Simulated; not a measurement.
## KMgF3: response to strain

The reference is KMgF$_{3}$ in the cubic perovskite structure (space group Pm-3m, No. 221).

```yaml
crystal:
  lattice:
    - [3.99133, 0.00000, 0.00000]
    - [0.00000, 3.99133, 0.00000]
    - [0.00000, 0.00000, 3.99133]
  atoms:
    - { symbol: K, position: [0.00000, 0.00000, 0.00000] }
    - { symbol: Mg, position: [0.50000, 0.50000, 0.50000] }
    - { symbol: F, position: [0.50000, 0.00000, 0.50000] }
    - { symbol: F, position: [0.00000, 0.50000, 0.50000] }
    - { symbol: F, position: [0.50000, 0.50000, 0.00000] }
```

Cartesian axes are those of the cell as printed.

Strains are applied to the cell and any free atomic positions relax; under biaxial strain the out-of-plane vector relaxes too.

The values are results of an electronic-structure code, PBEsol, PAW, cutoff 420 eV, no SOC, not measurements.

| biaxial strain, plane normal [001], relaxed out of plane (%) | out-of-plane strain (%) |
|---|---|
| -3 | 1.88 |
| -2.4 | 1.48 |
| -1.8 | ? |
| -1.2 | 0.72 |
| -0.6 | 0.35 |
| 0 | 0.00 |

Q: Fit ε⊥ = −νε + γε² (strains in %) to the rows shown and predict the withheld row.

A: Least squares on the printed values gives ν = 0.58 (the biaxial Poisson response) and γ = 0.016 (largest residual 0.00 %); this predicts 1.09 %, and the run gives 1.09 %, in agreement.

No phonon test of stability was made.
